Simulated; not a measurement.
## Response to strain in Li2Se

Consider Li₂Se in the anti-fluorite structure (space group Fm-3m, No. 225; a = 5.9448 Å). Axes: x, y, z lie along the cube axes.

Strains are applied to the cell and any free atomic positions relax; under biaxial strain the out-of-plane vector relaxes too.

Computed with PBEsol, spin-orbit coupling left out.

Candidates:
(a) biaxial strain −2.08 %, plane normal [111], relaxed out of plane
(b) biaxial strain −1.25 %, plane normal [111], relaxed out of plane
(c) biaxial strain −0.83 %, plane normal [111], relaxed out of plane

Notes on the quantities. energy relative to the base: free energy F.

**Question.** By roughly how many meV/atom does each lie above the relaxed, unstrained cell (the base)? List them from the highest down.

**Answer.** (a) biaxial strain −2.08 %, plane normal [111], relaxed out of plane (+4.1 meV/atom), (b) biaxial strain −1.25 %, plane normal [111], relaxed out of plane (+1.5 meV/atom), (c) biaxial strain −0.83 %, plane normal [111], relaxed out of plane (+0.6 meV/atom)

Whether these cells are dynamically stable was not tested.
